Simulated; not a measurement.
Surface: Si(100) 2x1 dimer surface, one row of 4 dimers, 5 layers, bottom layer H-capped and fixed, every top atom capped by H; cell 7.7 x 15.3 Å; two neighbouring H replaced by NH2; about 5 Å thick over the host's atoms, 24 atoms held; the lower dihydride is canted and the layers over it are shifted sideways by a few tenths of an Å, alike in all states. All values below come from PBE-D3(BJ) (plane waves to 420 eV, PAW). Sampling: 2x1x1 k points. The slab states were run without spin polarisation. Results hold for this slab, coverage and mesh. All energies are electronic energies at 0 K, without vibrations. Each state was relaxed from one prepared geometry.

One TMA a cell is brought to Si(100)-2x1:H with two NH2. Relaxed result near the molecule:

| atom | x (Å) | y (Å) | z (Å) |
|---|---|---|---|
| Si(1) | 1.664 | 4.454 | 7.613 |
| Si(3) | 4.057 | 4.432 | 7.612 |
| Si(5) | 8.711 | 6.392 | 6.435 |
| H(30) | 1.148 | 4.397 | 9.017 |
| H(31) | 4.556 | 4.331 | 9.015 |
| N(62) | 4.452 | 8.599 | 9.321 |
| H(63) | 3.544 | 8.887 | 9.733 |
| H(64) | 5.073 | 9.407 | 9.430 |
| N(65) | 8.997 | 8.578 | 9.314 |
| H(66) | 8.914 | 7.744 | 9.897 |
| H(67) | 8.258 | 9.232 | 9.568 |
| Al(a0) | 5.113 | 7.204 | 10.702 |
| C(a1) | 3.395 | 6.253 | 11.050 |
| H(a2) | 2.859 | 5.968 | 10.128 |
| H(a3) | 3.542 | 5.314 | 11.607 |
| H(a4) | 2.707 | 6.868 | 11.652 |
| C(a5) | 5.747 | 8.483 | 12.092 |
| H(a6) | 4.962 | 9.168 | 12.452 |
| H(a7) | 6.127 | 7.953 | 12.980 |
| H(a8) | 6.583 | 9.114 | 11.739 |
| C(a9) | 6.601 | 6.188 | 9.837 |
| H(a10) | 7.516 | 6.262 | 10.447 |
| H(a11) | 6.393 | 5.114 | 9.735 |
| H(a12) | 6.859 | 6.552 | 8.828 |

### Question
What is the adsorption energy against the free TMA and the slab before, and how much of it is dispersion?

### Answer
-1.18 eV (negative: bound); the D3 term gives -0.64 eV of it. Bonds to the surface: N(62)-Al(a0) 2.07 Å.

Here TMA is trimethylaluminium monomer, Al(CH3)3.
